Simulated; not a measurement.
## LaF2 (model structure, started from a layered MoS2 polytype with metal atoms above each other, as in 2H-NbS2, P6₃/mmc, No. 194, 6 atoms in the cell)

Level of theory: PBEsol (plane waves, PAW), without spin polarisation.

Settings: plane-wave cutoff 520 eV, 24×24×6 k mesh (along the axes of the cell as run), Fermi–Dirac smearing 0.05 eV, scalar-relativistic PAW data made under PBE.

Cell (relaxed at this level):

```cif
data_F4La2
_chemical_formula_sum 'La2 F4'
_space_group_name_H-M_alt 'P63/mmc'
_space_group_IT_number 194
_space_group_name_Hall '-P 6c 2c'
_cell_length_a 3.64357
_cell_length_b 3.64357
_cell_length_c 10.26416
_cell_angle_alpha 90.000
_cell_angle_beta 90.000
_cell_angle_gamma 120.000
loop_
_atom_site_label
_atom_site_type_symbol
_atom_site_symmetry_multiplicity
_atom_site_Wyckoff_symbol
_atom_site_fract_x
_atom_site_fract_y
_atom_site_fract_z
_atom_site_occupancy
La1 La 2 b 0.00000 0.00000 0.25000 1
F1 F 4 f 0.33333 0.66667 0.12106 1
```

| Quantity | Result |
|---|---|
| band gap | none |

La has one d electron left here, and no magnetic state was tried; one could lie lower in energy and have a gap.

Note: the relaxation could raise the start's symmetry but not lower it, so the cell can be a saddle point.

Spin–orbit coupling is not included; it can open a gap where bands touch, and shift volumes and moduli.

The computed numbers hold no vibrational or temperature effects.

A model structure was made by putting elements into a prototype or built by hand; it is no filed structure, need not be a known phase, and can be a saddle point held by its symmetry.

The program is an electronic-structure code.
